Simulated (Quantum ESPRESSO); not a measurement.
Refining one setting for Y₄SiS₃ (I4/mmm, 8 atoms in the cell)

Space group I4/mmm (No. 139); a = b = 5.6110 Å, c = 11.2731 Å, α = β = γ = 90.00°

| atom | site | symmetry | x | y | z |
|---|---|---|---|---|---|
| Y | 4e | 4mm | 0.0000 | 0.0000 | 0.2469 |
| Y | 4c | mmm. | 0.0000 | 0.5000 | 0.0000 |
| Si | 2a | 4/mmm | 0.0000 | 0.0000 | 0.0000 |
| S | 2b | 4/mmm | 0.0000 | 0.0000 | 0.5000 |
| S | 4d | -4m2 | 0.0000 | 0.5000 | 0.2500 |
(The calculation used a cell of 8 atoms; values per cell refer to that cell.)

Level of theory: LDA (PZ), GBRV 1.5 ultrasoft (LDA) pseudopotentials (plane waves; Quantum ESPRESSO).

The starting cell comes from a database of computed structures (which also holds hypothetical and non-ambient phases and stackings), without a prior relaxation at this level. In the base run, with a pressure of about -6 GPa the cell is away from its equilibrium volume at this level.

Held fixed: occupations = smearing; smearing = fd; degauss = 0.0036749 Ry; potentials = {Y: y_lda_v1.4.uspp.F.UPF, Si: si_lda_v1.uspp.F.UPF, S: s_lda_v1.4.uspp.F.UPF}; K_POINTS = automatic 5 5 5 0 0 0; conv_thr = 1e-10 Ry. Moved along with it: ecutrho.

ΔF is the free energy per atom less that of the last row (60 Ry).

```
ecutwfc  ΔF (meV/atom)  pressure (GPa)  largest force (eV/Å)  plane waves  iterations
-------  -------------  --------------  --------------------  -----------  ----------
16 Ry            194.4           -8.26                 0.081         1313          13
20 Ry             88.6           -7.10                 0.113         1823          12
24 Ry             31.3           -6.54                 0.114         2405          12
28 Ry              9.4           -5.80                 0.118         3022          13
32 Ry              5.2           -5.51                 0.118         3695          13
36 Ry              4.3           -5.53                 0.119         4390          12
40 Ry              2.7           -5.55                 0.119         5142          13
46 Ry             1.26           -5.51                 0.118         6355          12
52 Ry             0.87           -5.50                 0.118         7604          13
60 Ry             0.00           -5.53                 0.118         9422          13
```

Largest force within 0.02 eV/Å of the last row: from ecutwfc = 20 Ry on; the one before it is off by 0.037 eV/Å. The value it settles on is 0.118 eV/Å at this level of theory and with the other settings as held.

Pressure within 0.05 GPa of the last row: from ecutwfc = 32 Ry on; the one before it is off by 0.27 GPa. The value it settles on is -5.53 GPa at this level of theory and with the other settings as held.
